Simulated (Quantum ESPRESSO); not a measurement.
Input and output of a self-consistent single point for ScCuO2 (P6_3/mmc, 8 atoms in the cell) (Quantum ESPRESSO).

Level of theory: LDA (PZ), GBRV 1.5 ultrasoft (LDA) pseudopotentials (plane waves; Quantum ESPRESSO 7.5).

```xyz
8
Lattice="3.2214 0.0000 0.0000 -1.6107 2.7898 0.0000 0.0000 0.0000 11.3801" Properties=species:S:1:pos:R:3 pbc="T T T"
Sc     0.0000     0.0000     0.0000
Sc     0.0000     0.0000     5.6901
Cu     1.6107     0.9299     8.5351
Cu     0.0000     1.8599     2.8450
O      0.0000     1.8599     4.6697
O      1.6107     0.9299     6.7104
O      1.6107     0.9299    10.3598
O      0.0000     1.8599     1.0203
```

Reference input (self-consistent single point, DFT, LDA (PZ), plane waves, GBRV 1.5 ultrasoft (LDA) pseudopotentials): ecutwfc = 50 Ry; ecutrho = 400 Ry; occupations = smearing; smearing = fd; degauss = 0.0036749 Ry; potentials = {Sc: sc_lda_v1.uspp.F.UPF, Cu: cu_lda_v1.2.uspp.F.UPF, O: o_lda_v1.2.uspp.F.UPF}; K_POINTS = automatic 11 11 3 0 0 0; conv_thr = 1e-10 Ry. This run's input differs from it in these lines:

```diff
@@ -36,3 +36,3 @@
 K_POINTS automatic
-11 11 3  0 0 0
+5 5 2  0 0 0
 CELL_PARAMETERS alat
```

Log, with long lists cut:

```
     Self-consistent Calculation

     iteration #  1     ecut=    50.00 Ry     beta= 0.70

     total energy              =   -1124.81813818 Ry
     estimated scf accuracy    <       1.81914191 Ry

     iteration #  2     ecut=    50.00 Ry     beta= 0.70

     total energy              =   -1115.17330043 Ry
     estimated scf accuracy    <     106.79973756 Ry

     iteration #  3     ecut=    50.00 Ry     beta= 0.70

     total energy              =   -1125.61414931 Ry
     estimated scf accuracy    <       3.51144691 Ry

   [... 16 blocks of this kind left out ...]

     iteration # 20     ecut=    50.00 Ry     beta= 0.70

     total energy              =   -1125.70714080 Ry
     estimated scf accuracy    <          1.5E-10 Ry

     iteration # 21     ecut=    50.00 Ry     beta= 0.70
     End of self-consistent calculation

     the Fermi energy is     9.9584 ev

!    total energy              =   -1125.70714080 Ry
     estimated scf accuracy    <          1.2E-11 Ry
     smearing contrib. (-TS)   =      -0.00000000 Ry
     internal energy E=F+TS    =   -1125.70714080 Ry

     convergence has been achieved in  21 iterations

     Forces acting on atoms (cartesian axes, Ry/au):

     atom    1 type  1   force =    -0.00000000    0.00000000    0.00000000
     atom    2 type  1   force =     0.00000000   -0.00000000   -0.00000000
     atom    3 type  2   force =     0.00000000    0.00000000    0.00000000
     atom    4 type  2   force =     0.00000000    0.00000000    0.00000000
     atom    5 type  3   force =    -0.00000000   -0.00000000    0.00031697
   [... lines left out ...]

     Total force =     0.000634     Total SCF correction =     0.000008

          total   stress  (Ry/bohr**3)                   (kbar)     P=      -79.64
  -0.00046490   0.00000000   0.00000000          -68.39        0.00        0.00
   0.00000000  -0.00046490  -0.00000000            0.00      -68.39       -0.00
   0.00000000  -0.00000000  -0.00069426            0.00       -0.00     -102.13

   JOB DONE.
```

The run converged in 21 iterations. Against the reference run the free energy hardly moves (within 1 meV/atom), the pressure stays at -7.96 GPa, the largest force moves little (0.007 to 0.008 eV/Å) and the gap on the mesh goes from 2.338 to 2.400 eV.

The starting cell comes from a database of computed structures (which also holds hypothetical and non-ambient phases and stackings), without a prior relaxation at this level. With a pressure of about -8 GPa the cell is away from its equilibrium volume at this level. Another mesh or the band path of this cell gives a smaller gap, so this value is not converged in the mesh.

Cost on one core of a shared machine: roughly 2 min.
